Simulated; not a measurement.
Data:

```xyz
2
Lattice="3.2744 0.0000 0.0000 0.0000 3.2744 0.0000 1.6372 -1.6372 2.3687" Properties=species:S:1:pos:R:3 pbc="T T T"
Na     0.0000     0.0000     0.0000
F      1.6372     1.6372     0.0000
```

No spin polarisation.

Method: PBE (PAW, no spin-orbit coupling). k-mesh 12×12×12 (Γ-centred); smearing 0.05 eV (Fermi–Dirac).

**Question.** Predict the band gap.

**Answer.** 6.20 eV.

**Question.** What electron mass does the calculation give?

**Answer.** 0.56 mₑ (at Γ).

**Question.** Predict the gap character.

**Answer.** Direct at Γ.

The cells carry an imposed strain or load. Effective masses come from finite differences of ±0.01 Å⁻¹. Stability against distortions was not tested. The cell was made from NaF in the rock salt structure (space group Fm-3m, No. 225) by this change: biaxial strain −1.50 %, plane normal [001], relaxed out of plane.
